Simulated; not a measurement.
Cost and result by functional for the surface energy of the (221) surface of fcc La in its 1x1 cell, outermost plane spacing 0.88 Å in the ideal cut, in the program (plane waves, PAW). Single points on the PBE structure, on one kind of machine; costs are rough ratios of the slab run's core time (references not counted) to the cheapest single point. r2SCAN's cost holds its higher cutoff (500 against 420 eV). Differences are taken against r2SCAN for comparison alone: no measured value is at hand, so the table doesn't rank accuracy.

Slab: 12 atoms, 9.7 Å thick at the start (thin: gaps and levels are the slab's own); k 10x4x1, smearing 0.1 eV, dipole-corrected; all atoms relaxed; held to the start's symmetry, so lower structures may exist; no spin, no spin-orbit, no U. These notes are the PBE run's.

```
functional                     relative cost  surface energy (J/m²)  less r2SCAN (J/m²)
-----------------------------  -------------  ---------------------  ------------------
PBEsol                                     1                   0.88                0.09
RPBE                                       1                   0.67               -0.12
LDA                                        1                   0.93                0.15
r2SCAN                                     2                   0.79                0.00
PBE (the relaxed run's value)              –                   0.76               -0.02
```

The values span 0.27 J/m², while the single points' costs differ by a factor of roughly 2. Differences are of unrounded values.

The program is an electronic-structure code.
